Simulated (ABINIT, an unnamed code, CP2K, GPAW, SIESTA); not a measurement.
## Code comparison for ZrO2 (Fm-3m, 3 atoms in the cell)

Band-structure calculation.

```
CELL_PARAMETERS angstrom
      0.00000     2.57478     2.57478
      2.57478     0.00000     2.57478
      2.57478     2.57478     0.00000
ATOMIC_POSITIONS crystal
  Zr 0.00000 0.00000 0.00000
  O  0.25000 0.25000 0.25000
  O  0.75000 0.75000 0.75000
```

Shared settings, as the unnamed code writes them: kpoints.mp_grid.grid = 6 6 6; scf.occupations.method = fermi_dirac; scf.occupations.width = 0.05 eV. Potentials and cutoffs stand in the table.

```json
[
 {"code": "SIESTA", "model": "GGA PBE, numerical atomic orbitals TZP, PseudoDojo PBE standard norm-conserving potentials (rewritten from UPF to PSML)", "gap along the path (eV)": "3.03", "smallest direct gap (eV)": "3.52", "cutoff": "grid 300 Ry"},
 {"code": "GPAW", "model": "PBE, GPAW PAW datasets PBE (gpaw-data 1.0.1)", "gap along the path (eV)": "3.26", "smallest direct gap (eV)": "3.68", "cutoff": "950 eV"},
 {"code": "CP2K", "model": "PBE, GPW, DZVP-MOLOPT-SR-GTH basis, GTH-PBE potentials (GTH_POTENTIALS)", "gap along the path (eV)": "3.24", "smallest direct gap (eV)": "3.71", "cutoff": "grid 500 Ry"},
 {"code": "ABINIT", "model": "PBE, norm-conserving pseudopotentials (PseudoDojo nc-sr-05 PBE standard)", "gap along the path (eV)": "3.27", "smallest direct gap (eV)": "3.68", "cutoff": "42 Ha"},
 {"code": "unnamed code", "model": "PBE, default PAW files", "gap along the path (eV)": "3.26", "smallest direct gap (eV)": "3.68", "cutoff": "420 eV"}
]
```

The spread over the programs that give each value: gap along the path within 0.24 eV; smallest direct gap within 0.19 eV.

SIESTA and CP2K use small atom-centred bases, whose incompleteness enters pressures, forces and empty levels differently from a plane-wave cutoff.

In the gap along the path, SIESTA stands apart from the plane-wave programs.

The starting cell has typed, rounded lattice constants, without a prior relaxation at this level. Its lattice was rescaled by a random factor within 2.5 % of one.

Left out of this page: Quantum ESPRESSO and FLEUR (not drawn, or without a comparable value).

Keys are those of the unnamed code.
